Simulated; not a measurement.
## (LaScO3)4/(NaNbO3)4 cubic perovskite (001) superlattice on LaScO3 (LaScO3 and NaNbO3 held in this type, which need not be the stable form; untilted, as the cell's symmetry holds it, where a distortion can lie lower; ending in P4mm with a mean c/a of 1.02, so no longer cubic)

A (001) superlattice of 4 unit cells of LaScO3 and 4 of NaNbO3 (both in the cubic perovskite type), in-plane lattice that of LaScO3; the cell holds La4O24Sc4Na4Nb4 (LaScO3 and NaNbO3 held in this type, which need not be the stable form; untilted, as the cell's symmetry holds it, where a distortion can lie lower; ending in P4mm with a mean c/a of 1.02, so no longer cubic).

The numbers are results of PBE (plane waves to 420 eV, PAW), not measurements. Spin–orbit coupling is left out; the runs are not spin-polarised. Its k-point mesh 9×9×1, Fermi–Dirac width 0.05 eV.

```
Quantity                                                                                                                                                                                 Value
-------------------------------------------------------------------------  -------------------------------------------------------------------------------------------------------------------
period                                                                                                                                                                                 33.11 Å
in-plane lattice vector                                                                                                                                                                4.071 Å
strain of bulk NaNbO3 held on this lattice, in plane and along the normal                                                                                                +2.38 %, then -0.78 %
band offsets                                                               not given, since the middle of a layer isn't like its bulk (the averaged potential bends, or planes rumple or pair)
```

```xyz
40
Lattice="4.0707 0.0000 0.0000 0.0000 4.0707 0.0000 0.0000 0.0000 33.1065" Properties=species:S:1:pos:R:3 pbc="T T T"
La     0.0000     0.0000     0.1003
O      2.0354     2.0354    -0.3195
Sc     2.0354     2.0354     1.9783
O      2.0354     0.0000     1.5448
O      0.0000     2.0354     1.5448
La     0.0000     0.0000     4.5264
O      2.0354     2.0354     3.9646
Sc     2.0354     2.0354     6.3260
O      2.0354     0.0000     5.9322
O      0.0000     2.0354     5.9322
La     0.0000     0.0000     8.8824
O      2.0354     2.0354     8.3161
Sc     2.0354     2.0354    10.6805
O      2.0354     0.0000    10.2873
O      0.0000     2.0354    10.2873
La     0.0000     0.0000    13.2246
O      2.0354     2.0354    12.6700
Sc     2.0354     2.0354    14.9858
O      2.0354     0.0000    14.6022
O      0.0000     2.0354    14.6022
Na     0.0000     0.0000    17.3589
O      2.0354     2.0354    17.0543
Nb     2.0354     2.0354    18.9603
O      2.0354     0.0000    19.0201
O      0.0000     2.0354    19.0201
Na     0.0000     0.0000    21.0322
O      2.0354     2.0354    21.0031
Nb     2.0354     2.0354    22.9307
O      2.0354     0.0000    22.9758
O      0.0000     2.0354    22.9758
Na     0.0000     0.0000    24.8739
O      2.0354     2.0354    24.9490
Nb     2.0354     2.0354    26.8895
O      2.0354     0.0000    26.9286
O      0.0000     2.0354    26.9286
Na     0.0000     0.0000    28.7070
O      2.0354     2.0354    28.8947
Nb     2.0354     2.0354    30.8701
O      2.0354     0.0000    30.9342
O      0.0000     2.0354    30.9342
```
